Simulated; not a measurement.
Subject: the formation energy of GaN (Pm-3n) from the elements. Reaction: Ga (Cmce) + 1/2 N2 (gas) → GaN (Pm-3n). The sign is products less reactants. The value is per atom of the solid.

GaN (Pm-3n), 12 atoms in the cell; this is a structure built by hand that this text hasn't matched to a measured one, k-point mesh 6×6×6 on the run's own vectors.
```xyz
12
Lattice="5.5721 0.0000 0.0000 0.0000 5.5721 0.0000 0.0000 0.0000 5.5721" Properties=species:S:1:pos:R:3 pbc="T T T"
Ga     1.3930     0.0000     2.7861
Ga     4.1791     0.0000     2.7861
Ga     2.7861     1.3930     0.0000
Ga     2.7861     4.1791     0.0000
Ga     0.0000     2.7861     1.3930
Ga     0.0000     2.7861     4.1791
N      1.3930     2.7861     0.0000
N      4.1791     2.7861     0.0000
N      0.0000     1.3930     2.7861
N      0.0000     4.1791     2.7861
N      2.7861     0.0000     1.3930
N      2.7861     0.0000     4.1791
```

Ga (Cmce), 4 atoms in the cell, k-point mesh 16×16×14 on the run's own vectors. Conventional cell: a = 4.5931 Å, b = 7.7357 Å, c = 4.5765 Å, α = β = γ = 90.00°.

An isolated N2 molecule (singlet) in a box of 11 × 11 × 13 Å.

Plane-wave PAW calculations with the program, its PAW set soft_1, cutoff 420 eV. The structures are at rest with PBE; other levels are single points on them. HSE06 runs on coarser k-point meshes, mended by the PBE difference between the two meshes. Some cells are metallic or hold partly filled levels, where a hybrid on a coarse mesh is less sure. Neutral cells; Fermi-Dirac smearing of at most 0.10 eV in the solids, energies taken to zero width. The lattices are those relaxed with PBE, so at other levels the solids can be strained, which adds to the spread. A dispersion term (D3(BJ), or D4 for r2SCAN) was computed beside these levels and is taken off wherever the name lacks it. Nuclei at rest; no vibrational terms. The structures are the rest points that the relaxations reached, not proven lowest.

### Question
Give the value at the level PBE.

### Answer
-0.31 eV/atom, for Ga (Cmce) + 1/2 N2 (gas) → GaN (Pm-3n).

### Question
List the value at the remaining levels and say how far they part.

### Answer
```tsv
Functional	value (eV/atom)	less PBE
HSE06	-0.41	-0.10
```

The levels span 0.10 eV/atom, from HSE06 (-0.41) to PBE (-0.31).
